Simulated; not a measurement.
## Short convergence ladders for the (001) slab of CuCl2 (cut from a parent of space group no. 12; 6 atoms in the cell)

```
CELL_PARAMETERS angstrom
      3.81982     0.00000     0.00000
     -1.41727     2.96964     0.00000
      0.00000     0.00000    22.63571
ATOMIC_POSITIONS crystal
  Cl 0.29438 0.64719 0.42810
  Cl 0.83588 0.41794 0.30925
  Cl 0.32694 0.16347 0.69075
  Cl 0.86845 0.93422 0.57190
  Cu 0.06513 0.03256 0.36867
  Cu 0.09770 0.54885 0.63133
```
Moments meant for the start (each program seeds them in its own way; μB, in the order of the atoms Cl Cl Cl Cl Cu Cu): 0.0 0.0 0.0 0.0 1.0 1.0.

Base method: PBEsol, default PAW files made with PBE (plane waves).

Base settings: basis.ecutwfc = 420 eV; kpoints.mp_grid.grid = 6 6 1; hamiltonian.xc = pbesol; hamiltonian.pseudopotentials = {kind: paw} (the program's default PAW files); magnetization.spin_polarized = true; scf.occupations.method = gaussian; scf.occupations.width = 0.1 eV.

The count of work is k-points × plane waves × bands × iterations; it is no time. Core times come from one kind of shared machine, to one figure; runs under 30 s give none.

**The vacuum**

The mesh stays at the base's, so the ladder's end is converged at best in this setting alone.

Only quantities that move along the ladder and can be compared are tabulated.

These are the values that this program gave, and no reference: magnetic slabs can end in a higher state.

| vacuum between outermost atoms (Å) | free energy less the last step's (meV/atom) | largest difference of a force vector from the last step's (eV/Å) | net moment (μB/atom) | count of work / last | core time / last (rough) |
|---|---|---|---|---|---|
| 3.0 | -0.08 | 0.052 | 0.304 | 0.38 | – |
| 4.0 | -0.92 | 0.005 | 0.320 | 0.38 | – |
| 5.0 | -0.27 | 0.002 | 0.322 | 0.41 | – |
| 6.0 | -0.06 | 0.000 | 0.322 | 0.25 | – |
| 7.0 | -0.01 | 0.000 | 0.322 | 0.26 | – |
| 8.0 | 0.00 | 0.000 | 0.322 | 0.28 | – |
| 10.0 | 0.00 | 0.000 | 0.322 | 0.43 | – |
| 12.0 | 0.00 | 0.000 | 0.322 | 0.48 | – |
| 14.0 | 0.00 | 0.000 | 0.322 | 0.53 | – |
| 17.0 | 0.00 | 0.000 | 0.322 | 0.66 | 0.6 |
| 20.0 | 0.00 | 0.000 | 0.322 | 0.74 | 0.7 |
| 25.0 | 0.00 | 0.000 | 0.322 | 0.87 | 0.8 |
| 30.0 | 0.00 | 0.000 | 0.322 | 1.0 | 1 |

Smallest vacuum between outermost atoms (Å) that holds the net moment within 0.01 μB/atom of the last step, with all finer ones: 4.0, at 0.38 of the last step's count of work; the step before is off by 0.018 μB/atom.

Smallest vacuum between outermost atoms (Å) that holds the free energy within 0.5 meV/atom of the last step, with all finer ones: 5.0, at 0.41 of the last step's count of work; the step before is off by 0.92 meV/atom.

Smallest vacuum between outermost atoms (Å) that holds the forces within 0.02 eV/Å of the last step, with all finer ones: 4.0, at 0.38 of the last step's count of work; the step before is off by 0.052 eV/Å.

**The k-point mesh**

Only quantities that move along the ladder and can be compared are tabulated.

The magnetic state is not the same in all runs (site moments differ, or a search went on to a lower state), so steps between rows are not convergence errors alone.

These are the values that this program gave, and no reference: magnetic slabs can end in a higher state.

| kpoints.mp_grid.grid | free energy less the last step's (meV/atom) | largest difference of a force vector from the last step's (eV/Å) | net moment (μB/atom) | count of work / last | core time / last (rough) |
|---|---|---|---|---|---|
| 2 2 1 | 136.71 | 0.134 | 0.333 | 0.018 | – |
| 3 3 1 | 8.34 | 0.014 | 0.309 | 0.039 | – |
| 4 4 1 | -8.36 | 0.086 | 0.000 | 0.074 | – |
| 5 5 1 | 0.22 | 0.013 | 0.257 | 0.079 | – |
| 6 6 1 | 0.44 | 0.002 | 0.322 | 0.11 | – |
| 7 7 1 | -0.27 | 0.004 | 0.309 | 0.12 | 0.2 |
| 8 8 1 | -0.56 | 0.005 | 0.302 | 0.16 | 0.2 |
| 9 9 1 | -0.32 | 0.002 | 0.309 | 0.22 | 0.2 |
| 11 11 1 | -0.10 | 0.001 | 0.316 | 0.33 | 0.4 |
| 13 13 1 | -0.09 | 0.001 | 0.316 | 0.40 | 0.5 |
| 15 15 1 | -0.02 | 0.000 | 0.318 | 0.56 | 0.6 |
| 18 18 1 | -0.01 | 0.000 | 0.318 | 0.75 | 0.8 |
| 21 21 1 | 0.00 | 0.000 | 0.318 | 1.0 | 1 |

Coarsest kpoints.mp_grid.grid that holds the forces within 0.02 eV/Å of the last step, with all finer ones: 5 5 1, at 0.079 of the last step's count of work; the step before, 4 4 1, ended in another magnetic state, without net moment, so its 0.086 eV/Å is no error of the mesh alone. The still coarser 3 3 1, which kept a net moment, is off by only 0.014 eV/Å.

Coarsest kpoints.mp_grid.grid that holds the net moment within 0.05 μB/atom of the last step, with all finer ones: 6 6 1, at 0.11 of the last step's count of work; the step before is off by 0.061 μB/atom.

Coarsest kpoints.mp_grid.grid that holds the free energy within 1 meV/atom of the last step, with all finer ones: 5 5 1, at 0.079 of the last step's count of work; the step before, 4 4 1, lies 8.4 meV/atom below the last step, but in the state without net moment, so this is no error of the mesh alone.

**The plane-wave cutoff**

The mesh stays at the base's, so the ladder's end is converged at best in this setting alone.

Only quantities that move along the ladder and can be compared are tabulated.

These are the values that this program gave, and no reference: magnetic slabs can end in a higher state.

| basis.ecutwfc | free energy less the last step's (meV/atom) | largest difference of a force vector from the last step's (eV/Å) | net moment (μB/atom) | count of work / last | core time / last (rough) |
|---|---|---|---|---|---|
| 210 eV | 3749.68 | 0.132 | 0.188 | 0.12 | – |
| 250 eV | 867.78 | 0.069 | 0.236 | 0.14 | – |
| 295 eV | 130.51 | 0.047 | 0.313 | 0.20 | – |
| 355 eV | 5.68 | 0.005 | 0.321 | 0.26 | – |
| 420 eV | 1.40 | 0.000 | 0.322 | 0.36 | – |
| 505 eV | 0.37 | 0.000 | 0.322 | 0.51 | 0.6 |
| 630 eV | 0.06 | 0.000 | 0.322 | 0.65 | 0.6 |
| 840 eV | 0.00 | 0.000 | 0.322 | 1.0 | 1 |

Coarsest basis.ecutwfc that holds the net moment within 0.02 μB/atom of the last step, with all finer ones: 295 eV, at 0.20 of the last step's count of work; the step before is off by 0.086 μB/atom.

Coarsest basis.ecutwfc that holds the forces within 0.02 eV/Å of the last step, with all finer ones: 355 eV, at 0.26 of the last step's count of work; the step before is off by 0.047 eV/Å.

Coarsest basis.ecutwfc that holds the free energy within 2 meV/atom of the last step, with all finer ones: 420 eV, at 0.36 of the last step's count of work; the step before is off by 5.7 meV/atom.

On the base run: the starting cell comes from a database of computed structures (which also holds hypothetical and non-ambient phases and stackings), without a prior relaxation at this level. The slab is cut from that crystal, and its faces are unrelaxed. Its lattice was rescaled by up to half a per cent. The magnetic order is the one reached from the typed start; others were not searched systematically.

Left out of this page: 1 run of the series with a known weakness of the program.

Keys are those of the program.
